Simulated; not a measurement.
## Response to strain in CdGa2Te4

Consider CdGa2Te4 (space group I-4, No. 82).

```
CELL_PARAMETERS angstrom
     -3.05243     3.05243     5.89397
      3.05243    -3.05243     5.89397
      3.05243     3.05243    -5.89397
ATOMIC_POSITIONS crystal
  Cd 0.00000 0.00000 0.00000
  Ga 0.75000 0.25000 0.50000
  Ga 0.50000 0.50000 0.00000
  Te 0.38648 0.41911 0.52605
  Te 0.58089 0.10694 0.96737
  Te 0.89306 0.86043 0.47395
  Te 0.13957 0.61352 0.03263
```

Cartesian axes are those of the cell as printed.

Strains are applied to the cell and any free atomic positions relax; under biaxial strain the out-of-plane vector relaxes too.

Level of theory: PBEsol, scalar-relativistic without spin-orbit coupling.

| case | smallest direct gap | ratio −ε⊥/ε∥ | band gap |
|---|---|---|---|
| base | 1.13 eV | – | 1.13 eV |
| biaxial strain −3.00 %, plane normal [001], relaxed out of plane | 1.01 eV | 1.04 | 0.89 eV |
| biaxial strain −2.25 %, plane normal [001], relaxed out of plane | 1.05 eV | 1.05 | 0.95 eV |
| biaxial strain −1.50 %, plane normal [001], relaxed out of plane | 1.09 eV | 1.06 | 1.02 eV |
| biaxial strain −0.75 %, plane normal [001], relaxed out of plane | 1.11 eV | – | 1.08 eV |

Spin-orbit coupling, missing from the scalar runs, can matter with Te. Stability against distortions was not tested.
